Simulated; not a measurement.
Amorphous Si$_{26}$O$_{46}$

Preparation: random packing, a CHGNet melt and quench, and a DFT relaxation. O atoms were pushed apart under 1.9 Å during the dynamics, to hinder bonds among them. It is a model cell: composition and starting density were chosen by hand, and all elements were melted together. No dispersion term was used.

Methods: PBE; HSE06. Geometry, pressure, stress and energy are those of the PBE run. Its sampling: a 2×2×2 Γ-centred mesh; Fermi-Dirac width 0.02 eV; no spin polarisation. The HSE06 run is a single point at the zone centre on the same geometry (exact exchange cut at the cell's faces), also without spin polarisation. The usual formal charges leave 12 electrons over, so the level spacing at the Fermi energy parts defect or band states and needn't be the band gap. At PBE the levels at both edges of the gap are localised (band-tail or defect states), and the nearest spread-out levels lie 4.6 eV apart at the zone centre.

```json
{
 "number_of_atoms_in_the_cell": "72",
 "Density (held, not predicted)": "2.19 g/cm³",
 "volume_per_atom": "104.0 bohr³",
 "Pressure on a 2×2×2 Γ-centred mesh": "1.21 GPa",
 "Largest force and stress component on that mesh (the relaxation ran on the zone centre alone)": "0.11 eV/Å and 3.3 GPa",
 "Energy relative to alpha cristobalite + silicon (lowest mix at this level among the phases computed, not always the ambient ones)": "0.255 eV/atom",
 "Level spacing at the Fermi energy on a 2×2×2 Γ-centred mesh (PBE)": "1.76 eV",
 "Level spacing at the Fermi energy at the zone centre (PBE)": "1.77 eV",
 "Level spacing at the Fermi energy at the zone centre (HSE06)": "2.55 eV"
}
```

Cut-offs for bonds: Si-Si 2.60 Å, Si-O 1.92 Å, O-O 1.58 Å. Two cations that share two anions don't count as bonded, nor two that share one unless they lie closer than Si-Si 2.38 Å.

| Item | Value |
|---|---|
| Mean coordination of Si by anions | 3.54 (6 with 2, 20 with 4); 2 close contacts or bonds to cations besides |
| Mean coordination of O | 2.00 (46 with 2) |
| Mean Si-O bond | 1.645 Å (spread 0.026 Å, 92 counted) |
| Mean Si-Si bond | 2.445 Å (spread 0.000 Å, 1 counted) |

Its density started from a set value of 2.19 g/cm³. The simulated quench (nominally 1200 K/ps over its main leg) is rapid and tends to freeze in more defects than a deposited or slowly cooled glass has. Values belong to this one cell and scatter from quench to quench. The volume was held where the preparation left it, at a PBE pressure of 1.2 GPa. Stress components on the final sampling reach 3.3 GPa.
